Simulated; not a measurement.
The starting structures come from a database of crystals and need not be the phases stable at ambient conditions.

**Evanescent states of Cs$_{2}$H$_{4}$Pd (P4_2/mnm, not sure to be the ambient phase, 14 atoms a cell, 25.2 Å³ an atom) along the normal of (100)**

Calculation: PBEsol (plane waves, PAW).

No gap correction and no spin-orbit coupling.

Energies count from the valence-band top; κ is the least over a 6×4 mesh across the current.

```
E (eV)  κ (1/Å)  where
------  -------  -----
0.07      0.303  off Γ
0.23      0.336  off Γ
0.38      0.360  off Γ
0.53      0.378  off Γ
0.68      0.391  off Γ
0.82          …  off Γ
0.97          …  off Γ
1.12          …  off Γ
1.27          …  off Γ
1.43          …  off Γ
1.57          …  off Γ
1.73          …  off Γ
1.88          …  off Γ
2.02          …  off Γ
2.17      0.417  off Γ
2.33      0.417  off Γ
2.48      0.382  off Γ
2.62      0.346  off Γ
2.77      0.306  off Γ
2.92      0.144      Γ
```

Q: Complete the blanks.

A: 
- 0.82, κ (1/Å): 0.402
- 0.97, κ (1/Å): 0.410
- 1.12, κ (1/Å): 0.415
- 1.27, κ (1/Å): 0.419
- 1.43, κ (1/Å): 0.422
- 1.57, κ (1/Å): 0.422
- 1.73, κ (1/Å): 0.422
- 1.88, κ (1/Å): 0.420
- 2.02, κ (1/Å): 0.418
